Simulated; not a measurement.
Related cells compared by their band gap.

Cell A: GaN (wurtzite, P6₃mc), 4 atoms in the cell, k-point mesh 12×12×8 on the run's own vectors.
```xyz
4
Lattice="3.2184 0.0000 0.0000 -1.6092 2.7872 0.0000 0.0000 0.0000 5.2432" Properties=species:S:1:pos:R:3 pbc="T T T"
Ga     1.6092     0.9291     2.6170
Ga     0.0000     1.8581     5.2386
N      1.6092     0.9291     4.5923
N      0.0000     1.8581     1.9707
```

Cell B: GaN (Pm-3n), 12 atoms in the cell; this is a structure built by hand that this text hasn't matched to a measured one, k-point mesh 6×6×6 on the run's own vectors.
```
GaN
1.0
    5.57151     0.00000     0.00000
    0.00000     5.57151     0.00000
    0.00000     0.00000     5.57151
Ga N
6 6
Direct
  0.25000   0.00000   0.50000
  0.50000   0.25000   0.00000
  0.50000   0.75000   0.00000
  0.75000   0.00000   0.50000
  0.00000   0.50000   0.75000
  0.00000   0.50000   0.25000
  0.25000   0.50000   0.00000
  0.00000   0.25000   0.50000
  0.00000   0.75000   0.50000
  0.75000   0.50000   0.00000
  0.50000   0.00000   0.75000
  0.50000   0.00000   0.25000
```

All numbers come from an electronic-structure code, plane waves with PAW, the program's default PAW set, cutoff 420 eV, 500 eV for r2SCAN. The structures are at rest with PBE; other levels are single points on them. HSE06 runs on coarser k-point meshes, which give the PBE gaps of the finer ones within 0.03 eV. Neutral cells; Fermi-Dirac smearing of at most 0.05 eV in the solids, energies taken to zero width. The lattices are those relaxed with PBE, so at other levels the solids can be strained, which adds to the spread. No structure search was made; lower ones may exist. Spin-orbit coupling is left out. A dispersion term ran beside these levels; it doesn't touch the electrons. Gaps are highest filled to lowest empty Kohn-Sham level on the run's k-point mesh, states of defects and surfaces included; edges off the mesh make the true gap smaller, and under 0.08 eV counts as none.

### Question
What does r2SCAN give for the band gap of each cell (eV)?

### Answer
| system | r2SCAN |
|---|---|
| A | 2.12 (direct) |
| B | 1.74 (direct) |

With r2SCAN the value of A exceeds that of B by 0.38 eV.

### Question
Does the picture change with the functional?

### Answer
```
cell            PBE  HSE06
----  -------------  -----
A     1.71 (direct)   2.94
B     1.50 (direct)   2.65
```

With PBE the value of A exceeds that of B by 0.21 eV. With HSE06 the value of A exceeds that of B by 0.29 eV.
